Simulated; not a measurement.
Take MgTe in the wurtzite structure (space group P6_3mc, No. 186; a = 4.5609 Å, c = 7.4128 Å) as the base.

Now apply this change: an isotropic linear strain of −1.04 %; the atoms relax in the strained cell.

Levels (PAW, earlier PAW set): PBEsol (420 eV, without spin-orbit coupling); PBEsol+SOC (420 eV, spin-orbit coupling included).

The geometry is relaxed with PBEsol.

| Item | Value |
|---|---|
| PBEsol electron mass | 0.16 mₑ along c, 0.17 mₑ across (at Γ) |
| PBEsol band gap | 2.53 eV |
| PBEsol valence-band top at Γ | 0.00, -0.02, -0.02 eV |

Question: Predict the electron mass, band gap and valence-band top at Γ from PBEsol+SOC.

Answer: The electron mass changes from 0.16 mₑ along c, 0.17 mₑ across (at Γ) to 0.15 mₑ along c, 0.17 mₑ across (at Γ); the band gap decreases by 0.265 eV, from 2.53 eV to 2.26 eV; the valence-band top at Γ (three highest Kramers pairs, from the VBM) becomes 0.00, -0.01, -0.55 eV (PBEsol: 0.00, -0.02, -0.02 eV).

Single points use the geometry relaxed with PBEsol. The spin-orbit shifts are approximate. With Te present, leaving out spin-orbit coupling can change the band edges. Effective masses come from finite differences of ±0.01 Å⁻¹. No phonon test of stability was made.
